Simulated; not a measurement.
Worked example: self-consistent single point of BaSn₃Pd (I4mm, 5 atoms in the cell) in the unnamed code

Level of theory: PBEsol, PAW files made with PBE (plane waves; the unnamed code).

The input file:

Unnamed-code input:
```yaml
# BaSn3Pd
crystal:
  lattice:
    - [-2.414811, 2.414811, 5.512833]
    - [2.414811, -2.414811, 5.512833]
    - [2.414811, 2.414811, -5.512833]
  atoms:
    - { symbol: Ba, position_ang: [0.000000, -0.000000, 11.025556] }
    - { symbol: Sn, position_ang: [2.414811, 0.000000, 2.751345] }
    - { symbol: Sn, position_ang: [0.000000, 2.414811, 2.751345] }
    - { symbol: Sn, position_ang: [-0.000000, 0.000000, 4.548749] }
    - { symbol: Pd, position_ang: [0.000000, -0.000000, 7.170873] }
kpoints:
  mp_grid: { grid: [5, 5, 5] }
hamiltonian:
  xc: pbesol
  pseudopotentials: { paw: { folder: ./paw }, kind: paw }
scf:
  occupations: { method: fermi_dirac, width: 0.1 }
output:
  forces: true
  eigenvalues: true
  stress: true
```

Output, abridged:

```
WARN basis.ecutwfc = 420 eV, the default
Pseudopotentials: kind: paw
Pseudopotential: Ba, paw, valence charge 10
Pseudopotential: Sn, paw, valence charge 14
Pseudopotential: Pd, paw, valence charge 18
Crystal: 5 atoms, lattice volume = 128.588 Å³
Basis set: ecut = 420 eV, 2511 PW (Γ), exchange–correlation on 90×90×90 points (8 copies of the dense FFT grid, shifted against one another)
Bands: 42, of which v1, the nominal top of the filled ones, is band 35 counted from 1 (34 counted from 0)
Symmetry: 8 space group operations
Space group: I4mm (ITA 107), of the structure as read, at distance tolerance 5.0e-5 Å
k-points: 18 of 125 (time reversal used)
PAW frozen core: Ba, regenerated for the run's functional, and the local potential with it
PAW frozen core: Sn, regenerated for the run's functional, and the local potential with it
PAW frozen core: Pd, regenerated for the run's functional, and the local potential with it
Initial density: superposition of atomic densities (chi_scale 0.1, normalization cell, long waves kept (reshape's long-wave potential 0.00 eV rms))
Initial wavefunctions: pseudopotential atomic-orbital guess
Eigensolver: davidson
Functional: x = pbesol(κ = 0.804, μ = 0.12345679012345678), c = pbesol(β = 0.046)
SCF iter   1: F=—  HF=-30639.337441 eV  |F-HF|=—  |Δ(HF+E_count)|=         —  Δρ=2.79e-1  dr2=2.18e2  ethr=3.10e-3  ⟨swp⟩=12.1  Hψ=4173  notcnv=0
all-band conjugate gradients solve this SCF's bands
preconditioner: auto → Kerker (q_TF=auto, 2.465 Å⁻¹)
SCF iter   2: F=—  HF=-30625.583412 eV  |F-HF|=—  |Δ(HF+E_count)|=    1.38e1  Δρ=9.87e-2  dr2=2.83e1  ethr=3.10e-3  ⟨swp⟩=4.8  Hψ=1990  notcnv=0
SCF iter   3: F=—  HF=-30623.050776 eV  |F-HF|=—  |Δ(HF+E_count)|=    2.53e0  Δρ=2.78e-2  dr2=3.25e0  ethr=3.10e-3  ⟨swp⟩=4.1  Hψ=1331  notcnv=1
SCF iter   4: F=—  HF=-30622.584085 eV  |F-HF|=—  |Δ(HF+E_count)|=   4.67e-1  Δρ=1.11e-2  dr2=5.61e-1  ethr=3.10e-3  ⟨swp⟩=3.4  Hψ=1060  notcnv=0  defer=2
SCF iter   5: F=—  HF=-30622.514812 eV  |F-HF|=—  |Δ(HF+E_count)|=   6.93e-2  Δρ=4.89e-3  dr2=1.27e-1  ethr=8.01e-4  ⟨swp⟩=3.2  Hψ=1087  notcnv=0  defer=2
SCF iter   6: F=—  HF=-30622.493188 eV  |F-HF|=—  |Δ(HF+E_count)|=   2.16e-2  Δρ=1.65e-3  dr2=1.28e-2  ethr=1.81e-4  ⟨swp⟩=2.1  Hψ=906  notcnv=0  defer=2
SCF iter   7: F=—  HF=-30622.490959 eV  |F-HF|=—  |Δ(HF+E_count)|=   2.23e-3  Δρ=4.78e-4  dr2=7.11e-4  ethr=1.82e-5  ⟨swp⟩=2.0  Hψ=979  notcnv=0  defer=2
SCF iter   8: F=—  HF=-30622.490868 eV  |F-HF|=—  |Δ(HF+E_count)|=   9.06e-5  Δρ=1.95e-4  dr2=1.60e-4  ethr=1.02e-6  ⟨swp⟩=2.6  Hψ=1237  notcnv=0  defer=2
SCF iter   9: F=—  HF=-30622.490831 eV  |F-HF|=—  |Δ(HF+E_count)|=   3.73e-5  Δρ=3.54e-5  dr2=4.65e-6  ethr=2.29e-7  ⟨swp⟩=2.0  Hψ=886  notcnv=0  defer=2
SCF iter  10: F=—  HF=-30622.490839 eV  |F-HF|=—  |Δ(HF+E_count)|=   8.74e-6  Δρ=9.48e-6  dr2=2.27e-7  ethr=6.65e-9  ⟨swp⟩=2.0  Hψ=1025  notcnv=0  defer=2
SCF iter  11: F=-30622.490839 eV  HF=-30622.490839 eV  |F-HF|=7.12e-9  |Δ(HF+E_count)|=   1.86e-8  Δρ=2.42e-6  dr2=1.68e-8  ethr=1.43e-10  ⟨swp⟩=11.6  Hψ=3885  notcnv=0
SCF 1 converged in 11 iterations: F = -30622.490839 eV  dr2 = 1.68e-8
SCF converged after 11 iterations
Free energy (F): -30622.490839 eV
Harris-Foulkes:  -30622.490839 eV  (|F-HF|=7.12e-9)
Internal energy: -30622.424892 eV  (E = F + TS)
E sigma→0 (E₀):  -30622.457866 eV
Entropy (-TS):   -0.065947 eV (-13.189 meV/atom)
Fermi energy:    12.199373 eV
--- Per-component energies (eV) ---
  E_band       = -485.833317
  E_kinetic    = 1118.498435
  E_local      = -6584.585831  (includes V_loc(G=0)·N_el)
  E_nonlocal   = 907.517982
  E_hartree    = 3031.805927
  E_xc         = -711.989430
  E_vxc        = -549.117989  (∫ρ·V_xc dr)
  E_paw        = -21744.149558  (= ΣΔE_a)
  E_vpaw       = -1441.759772  (= ΣTr[D̂ρ^β])
  E_aug_tail   = 0.001101  (compensation charges beyond the density's cutoff)
  E_ewald      = -6640.831998
  E_core_change = 1.308481  (= ΣΔE_core)
  E_smearing   = -0.065947  (= −TS)
  E_closure    = -0.000000  (closes the sum)
  Σ components = -30622.490839   (vs F -30622.490839, Δ=0.00e0)
--- Forces (eV/Å), atoms counted from 1 ---
  atom   1  Ba     0.00000000    -0.00000000    -0.03674080
  atom   2  Sn    -0.00000000     0.00000000     0.01370520
  atom   3  Sn     0.00000000    -0.00000000     0.01370520
  atom   4  Sn    -0.00000000    -0.00000000     0.11996517
  atom   5  Pd    -0.00000000     0.00000000    -0.11054350
  max |Σ_I F_I| component: 9.13e-5 eV/Å
--- Stress (GPa, compression-positive) ---
        1.973751       0.000000      -0.000000
        0.000000       1.973751       0.000000
       -0.000000       0.000000       2.095706
  P = ⅓ Tr σ = 2.0144 GPa (20.144 kbar)
  The stress holds the Pulay correction. Without it, at fixed plane waves, as pw.x and ABINIT print it: P = 1.9975 GPa
--- Band table (eV; the first three rows and the last of 18) ---
  k-point 0: bands = ["-72.5906", "-38.3630", "-38.3630", "-38.3324", "-15.5469", "-9.1972", "-9.1851", "-9.1851", "-9.1844", "-9.1206", "-9.0713", "-9.0294", "-9.0217", "-9.0024", "-9.0024", "-8.9665", "-8.9560", "-8.9157", "-8.9105", "-8.9105", [...]
  k-point 1: bands = ["-72.5906", "-38.3632", "-38.3632", "-38.3323", "-15.5422", "-9.2044", "-9.1865", "-9.1597", "-9.1342", "-9.1328", "-9.0620", "-9.0488", "-9.0233", "-9.0023", "-8.9946", "-8.9906", "-8.9748", "-8.9259", "-8.9232", "-8.9005", [...]
  k-point 2: bands = ["-72.5906", "-38.3634", "-38.3634", "-38.3321", "-15.5353", "-9.1878", "-9.1854", "-9.1679", "-9.1104", "-9.1014", "-9.0846", "-9.0796", "-9.0354", "-8.9965", "-8.9907", "-8.9861", "-8.9728", "-8.9396", "-8.9306", "-8.8973", [...]
  k-point 17: bands = ["-72.5906", "-38.3632", "-38.3630", "-38.3323", "-15.5437", "-9.2008", "-9.1915", "-9.1718", "-9.1585", "-9.1249", "-9.0584", "-9.0378", "-9.0292", "-9.0037", "-8.9915", "-8.9770", "-8.9736", "-8.9288", "-8.9073", "-8.9050", [...]
```

The run converged in 11 iterations.

The starting cell comes from a database of computed structures (which also holds hypothetical and non-ambient phases and stackings), without a prior relaxation at this level. Its lattice was rescaled by a random factor within 2.5 % of one. Spin polarisation is off. The unnamed code's pressure includes its estimate of the finite-basis (Pulay) stress.
